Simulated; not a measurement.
One structure in several materials: (10-10) film, 3 layers, bare. Model cells with vacuum, each cut from its own PBE crystal and relaxed in the symmetry of the start; in-plane lattice held, smallest surface cell. Spin was allowed only where a name says so.

Candidates: BN (wurtzite, the less common polytype); ZnO (wurtzite); SiC (wurtzite, 2H); ZnS (wurtzite, the less common polytype). Spin-orbit coupling is left out.

### Question
Order them by gap (lowest first) at the level PBE run with an electronic-structure code.

### Answer
ZnO (wurtzite) (1.0 eV), SiC (wurtzite, 2H) (1.4 eV), ZnS (wurtzite, the less common polytype) (2.2 eV), BN (wurtzite, the less common polytype) (3.6 eV)
